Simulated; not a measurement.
Ti vacancy (V_Ti) in TiSi2 (Fddd) (start: the Ti site; 48-site cell, 4×5×4 shifted sampling), Ti-rich (Δμ(Ti) = 0.00 eV; equilibrium with hcp Ti; the competing silicides TiSi and Ti5Si3 are left out, so this limit lies beyond the range where TiSi2 is stable). All values below come from PBE, PAW (plane waves to 420 eV). In charge state 0 (not spin-polarised) the formation energy is 3.87 eV. The crystal has 2.35 × 10^22 Ti sites per cm³.

Q: Estimate the vacancy concentration at 1300 K for this Ti chemical potential in the dilute limit, leaving out vibrational entropy and degeneracy.

A: kT = 0.1120 eV; c = N exp(−E_f / kT) = 2.35 × 10^22 × exp(−34.5) ≈ 2 × 10^7 cm^-3. An error of 0.2 eV in E_f moves this by a factor of 6. Where TiSi2 is stable, the Ti chemical potential is lower, so E_f is lower and there are more vacancies: this is a lower bound.
